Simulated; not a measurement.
Output of an unnamed-code run (abridged):

```
Pseudopotentials: kind: paw
Pseudopotential: Sr, paw, valence charge 10
Pseudopotential: Te, paw, valence charge 16
Crystal: 2 atoms, lattice volume = 74.252 Å³
Basis set: ecut = 420.4159175005146 eV, 1459 PW (Γ), exchange–correlation on 64×64×64 points (8 copies of the dense FFT grid, shifted against one another)
Bands: 17, of which v1, the nominal top of the filled ones, is band 13 counted from 1 (12 counted from 0)
Symmetry: 48 space group operations
Space group: Fm-3m (ITA 225), of the structure as read, at distance tolerance 4.2e-5 Å
k-points: 35 of 729
Initial density: superposition of atomic densities (neutral atoms: chi_scale 0, normalization atom), corrected by the library's trained network
Initial wavefunctions: pseudopotential atomic-orbital guess
Eigensolver: davidson
Functional: x = pbe(κ = 0.804, μ = 0.2195149727645171), c = pbe(β = 0.06672455060314922)
SCF iter   1: F=—  HF=-10527.675515 eV  |F-HF|=—  |Δ(HF+E_count)|=         —  Δρ=5.09e-4  dr2=2.75e-4  ethr=1.77e-3  ⟨swp⟩=9.6  Hψ=4030  notcnv=0
all-band conjugate gradients solve this SCF's bands
preconditioner: auto → none
SCF iter   2: F=—  HF=-10527.676039 eV  |F-HF|=—  |Δ(HF+E_count)|=   5.24e-4  Δρ=2.31e-4  dr2=5.77e-5  ethr=1.06e-6  ⟨swp⟩=3.4  Hψ=1813  notcnv=0
SCF iter   3: F=—  HF=-10527.676096 eV  |F-HF|=—  |Δ(HF+E_count)|=   5.75e-5  Δρ=1.30e-4  dr2=3.27e-5  ethr=2.22e-7  ⟨swp⟩=2.6  Hψ=1218  notcnv=0
SCF iter   4: F=—  HF=-10527.676084 eV  |F-HF|=—  |Δ(HF+E_count)|=   1.24e-5  Δρ=5.17e-5  dr2=4.00e-6  ethr=1.26e-7  ⟨swp⟩=2.0  Hψ=712  notcnv=0
iter 5 did not close the SCF: its close was put off for the readings that it lacked (scf_convergence_deferred on its scf_iter line)
SCF iter   5: F=-10527.676084 eV  HF=-10527.676084 eV  |F-HF|=3.06e-8  |Δ(HF+E_count)|=   1.82e-7  Δρ=7.95e-6  dr2=7.48e-8  ethr=1.54e-8  ⟨swp⟩=3.0  Hψ=1050  notcnv=0
SCF iter   6: F=-10527.676084 eV  HF=-10527.676084 eV  |F-HF|=4.44e-9  |Δ(HF+E_count)|=   1.40e-8  Δρ=1.68e-6  dr2=4.43e-9  ethr=2.88e-10  ⟨swp⟩=4.0  Hψ=2353  notcnv=0
SCF 1 converged in 6 iterations: F = -10527.676084 eV  dr2 = 4.43e-9
SCF converged after 6 iterations
Free energy (F): -10527.676084 eV
Harris-Foulkes:  -10527.676084 eV  (|F-HF|=4.44e-9)
Internal energy: -10527.676084 eV  (E = F + TS)
E sigma→0 (E₀):  -10527.676084 eV
Fermi energy:    7.531618 eV
--- Per-component energies (eV) ---
  E_band       = -374.454089
  E_kinetic    = 426.057721
  E_local      = -2100.795645  (includes V_loc(G=0)·N_el)
  E_nonlocal   = -107.883848
  E_hartree    = 1048.607045
  E_xc         = -298.310455
  E_vxc        = -267.147872  (∫ρ·V_xc dr)
  E_paw        = -7357.710198  (= ΣΔE_a)
  E_vpaw       = -421.895892  (= ΣTr[D̂ρ^β])
  E_aug_tail   = -0.000185  (compensation charges beyond the density's cutoff)
  E_ewald      = -2137.640520
  E_smearing   = -0.000000  (= −TS)
  E_closure    = -0.000000  (closes the sum)
  Σ components = -10527.676084   (vs F -10527.676084, Δ=0.00e0)
--- Forces (eV/Å), atoms counted from 1 ---
  atom   1  Sr     0.00000000     0.00000000     0.00000000
  atom   2  Te    -0.00000000     0.00000000    -0.00000000
  max |Σ_I F_I| component: 1.30e-28 eV/Å
--- Stress (GPa, compression-positive) ---
        0.704887      -0.000000       0.000000
       -0.000000       0.704887       0.000000
       -0.000000      -0.000000       0.704887
  P = ⅓ Tr σ = 0.7049 GPa (7.049 kbar)
  The stress holds the Pulay correction. Without it, at fixed plane waves, as pw.x and ABINIT print it: P = 0.6937 GPa
--- Band table (eV; the first three rows and the last of 35) ---
  k-point 0: bands = ["-28.4628", "-28.4628", "-28.4519", "-28.4519", "-28.4519", "-27.9777", "-9.9712", "-9.9712", "-9.9712", "-3.3063", "6.6527", "6.6527", "6.6527", "9.4923", "9.9552", "9.9552", "9.9552"]
  k-point 1: bands = ["-28.4628", "-28.4628", "-28.4519", "-28.4519", "-28.4519", "-27.9772", "-9.9864", "-9.9718", "-9.9718", "-3.2391", "6.1030", "6.4741", "6.4741", "9.7878", "10.1215", "10.1215", "10.2996"]
  k-point 2: bands = ["-28.4629", "-28.4629", "-28.4519", "-28.4518", "-28.4518", "-27.9760", "-10.0243", "-9.9732", "-9.9732", "-3.0626", "5.1549", "6.1063", "6.1063", "9.8588", "10.5472", "10.5472", "11.5042"]
  k-point 34: bands = ["-28.4675", "-28.4628", "-28.4518", "-28.4517", "-28.4514", "-27.9672", "-10.0408", "-10.0248", "-10.0061", "-2.7616", "4.8270", "5.2096", "5.3220", "10.2535", "10.8870", "11.3257", "12.4373"]
```

The structure:

```
CELL_PARAMETERS angstrom
      0.00000     3.33599     3.33599
      3.33599     0.00000     3.33599
      3.33599     3.33599     0.00000
ATOMIC_POSITIONS crystal
  Sr 0.00000 0.00000 0.00000
  Te 0.50000 0.50000 0.50000
```

Question: What input produced this log?

Answer: Other spellings and defaults could give the same log, and not every line can be read from it. The input that was run (DFT, PBE, plane waves, default PAW files):

Unnamed-code input:
```yaml
# SrTe
crystal:
  lattice:
    - [0.00000000, 3.33599400, 3.33599400]
    - [3.33599400, 0.00000000, 3.33599400]
    - [3.33599400, 3.33599400, 0.00000000]
  atoms:
    - { symbol: Sr, position_ang: [0.00000000, 0.00000000, 0.00000000] }
    - { symbol: Te, position_ang: [3.33599400, 3.33599400, 3.33599400] }
basis:
  ecutwfc: 30.9 Ry
kpoints:
  mp_grid: { grid: [9, 9, 9] }
hamiltonian:
  xc: pbe
  pseudopotentials: { kind: paw }
scf:
  occupations: { method: fermi_dirac, width: 0.0007 Ry }
output:
  forces: true
  eigenvalues: true
  stress: true
```

The starting cell has typed, rounded lattice constants, without a prior relaxation at this level. Its lattice was rescaled by a random factor within 2.5 % of one. Spin-orbit coupling is off. The unnamed code's pressure includes its estimate of the finite-basis (Pulay) stress.

The unnamed code is a first-principles code.
